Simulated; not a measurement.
Start of a relaxation of corundum strained to zinc-blende InSb (strained as in a stack):

```xyz
30
Lattice="4.6934 0.0000 0.0000 -2.3467 4.0646 0.0000 0.0000 0.0000 13.2825" Properties=species:S:1:pos:R:3 pbc="T T T"
Al     0.0000     0.0000     4.6772
Al     2.3467     1.3549     2.4635
Al     0.0000     2.7098     4.1778
Al     2.3467     1.3549     6.3915
O      3.2563     0.0000     3.3206
O      0.7185     1.2446     3.3206
O      1.4371     2.7098     5.5344
O     -0.7185     3.9543     5.5344
O     -0.7185     1.4652     5.5344
O     -1.6282     2.8201     3.3206
Al     2.3467     1.3549     9.1047
Al     0.0000     2.7098     6.8910
Al     0.0000     0.0000     8.6053
Al     0.0000     2.7098    10.8190
O      0.9096     1.3549     7.7481
O      3.0653     2.5995     7.7481
O      1.4371     0.0000     9.9619
O     -0.7185     1.2446     9.9619
O      1.6282     2.8201     9.9619
O      3.0653     0.1103     7.7481
Al     0.0000     2.7098     0.2497
Al     0.0000     0.0000    11.3184
Al     2.3467     1.3549    13.0328
Al     0.0000     0.0000     1.9640
O     -1.4371     2.7098    12.1756
O      0.7186     3.9543    12.1756
O      3.7838     1.3549     1.1069
O      1.6282     2.5995     1.1069
O      1.6282     0.1103     1.1069
O      0.7186     1.4652    12.1756
```

All values below come from PBE (plane waves to 420 eV, PAW). No spin–orbit coupling. Its k-point mesh 7×7×2, Fermi–Dirac width 0.01 eV.

Held fixed: cell quantities a, b, gamma; free forces relaxed under 0.02 eV/Å.

### Question
What does it relax into, and how much energy is released?

### Answer
The energy falls by 0.034 eV, and the end has space group R-3c, which the start had and the run cannot lower.

```xyz
30
Lattice="4.6934 0.0000 0.0000 -2.3467 4.0646 0.0000 0.0000 0.0000 13.2765" Properties=species:S:1:pos:R:3 pbc="T T T"
Al     0.0000     0.0000     4.6579
Al     2.3467     1.3549     2.4452
Al     0.0000     2.7098     4.1930
Al     2.3467     1.3549     6.4058
O      3.2495     0.0000     3.3191
O      0.7219     1.2504     3.3191
O      1.4439     2.7098     5.5319
O     -0.7219     3.9602     5.5319
O     -0.7219     1.4593     5.5319
O     -1.6248     2.8142     3.3191
Al     2.3467     1.3549     9.0834
Al     0.0000     2.7098     6.8707
Al     0.0000     0.0000     8.6185
Al     0.0000     2.7098    10.8313
O      0.9028     1.3549     7.7446
O      3.0687     2.6053     7.7446
O      1.4439     0.0000     9.9573
O     -0.7219     1.2504     9.9573
O      1.6248     2.8142     9.9573
O      3.0687     0.1044     7.7446
Al     0.0000     2.7098     0.2324
Al     0.0000     0.0000    11.2962
Al     2.3467     1.3549    13.0440
Al     0.0000     0.0000     1.9803
O     -1.4439     2.7098    12.1701
O      0.7219     3.9602    12.1701
O      3.7906     1.3549     1.1064
O      1.6248     2.6053     1.1064
O      1.6248     0.1044     1.1064
O      0.7219     1.4593    12.1701
```
